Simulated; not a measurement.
**Effective masses and thermopower of BeSe under load (space group I-4m2)**

Input:

```yaml
crystal:
  lattice:
    - [0.00000, 2.58815, 2.55631]
    - [2.58815, 0.00000, 2.55631]
    - [2.58815, 2.58815, 0.00000]
  atoms:
    - { symbol: Be, position: [0.00000, 0.00000, 0.00000] }
    - { symbol: Se, position: [0.25000, 0.25000, 0.25000] }
```

The numbers are results of r2SCAN with spin-orbit coupling, rigid bands (plane waves, PAW), not measurements. Condition of this run: uniaxial stress zz = 1 GPa (compression positive) (the target of the relaxation). How the cell was made: cell and atoms relaxed with r2SCAN, then loaded as said.

```
Quantity                                                                                                                                                          Result
---------------------------------------------------------------------------------------------------------------------------------------  -------------------------------
band gap                                                                                                                                                         2.89 eV
electron conductivity mass (300 K, dilute)                                                                                               0.28 (x), 0.28 (y), 0.75 (z) mₑ
hole conductivity mass (300 K, dilute)                                                                                                   0.62 (x), 0.62 (y), 0.57 (z) mₑ
effective density of states N_c (300 K)                                                                                                                      6.9e18 cm⁻³
effective density of states N_v (300 K)                                                                                                                      1.2e19 cm⁻³
density-of-states mass, electrons                                                                                                                                0.42 mₑ
density-of-states mass, holes                                                                                                                                    0.63 mₑ
Seebeck coefficient, n-type 1e19 cm⁻³, 300 K                                                                                                                   -224 μV/K
best n-type power factor at 300 K for τ = 10 fs (best axis; densities from 1e16 to 1e21 cm⁻³ tried, whether or not they can be reached)      8.0 μW/(cm·K²) at 1e20 cm⁻³
Seebeck coefficient, p-type 1e19 cm⁻³, 300 K                                                                                                                    282 μV/K
best p-type power factor at 300 K for τ = 10 fs (best axis; densities from 1e16 to 1e21 cm⁻³ tried, whether or not they can be reached)      7.5 μW/(cm·K²) at 3e20 cm⁻³
```

Rigid bands; masses and Seebeck coefficients take one relaxation time τ for all states and one kind of carrier; polarons and phonon drag are left out.
